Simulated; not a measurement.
GaN under load (space group P6_3mc), PBEsol, rigid bands. Condition of this run: biaxial strain xx = yy = +1.5 %, z clamped. Band gap 1.68 eV, N_c = 1.61e18 cm⁻³ and N_v = 5.28e19 cm⁻³ at 300 K, conductivity masses along y (a = (3.23, 0.00, 0.00) Å; b = (-1.62, 2.80, 0.00) Å; c = (0.00, 0.00, 5.19) Å) of 0.170 mₑ (electrons) and 1.77 mₑ (holes). Take k_BT = 0.02585 eV.

**Question.** Find the intrinsic carrier density and the intrinsic Fermi level.

**Answer.** n_i = √(N_c N_v) exp(−E_g/2k_BT) = 9.22e18 × exp(−32.49) = 7.1e4 cm⁻³. The level lies (k_BT/2) ln(N_v/N_c) = 45 meV from mid-gap (positive towards the conduction band). Each 0.1 eV added to the gap lowers n_i by a factor of 6.9.

**Question.** What thermal injection velocity √(2k_BT/πm) limits a ballistic channel along the direction named?

**Answer.** 1.30e7 cm/s for electrons and 4.04e6 cm/s for holes, a ratio of √(m_h/m_e) = 3.23, for dilute carriers.

**Question.** A film of it is 8 nm thick, with its normal along the direction named. Estimate the confinement energies in an infinite well.

**Answer.** ħ²π²/(2m t²) = 0.376 eV·nm²/(m/mₑ × t²) gives 34.6 meV for electrons and 3.32 meV for holes, so the gap would widen to about 1.72 eV. Finite barriers and nonparabolic bands lower this, and with several valleys or bands the heaviest mass along the normal sets the lowest level, not this average.

Rigid bands with the computed gap; masses take one relaxation time for all states. Spin-orbit coupling is left out; where it splits the top of the valence band, N_v and the p-type Seebeck coefficient come out somewhat high without it.
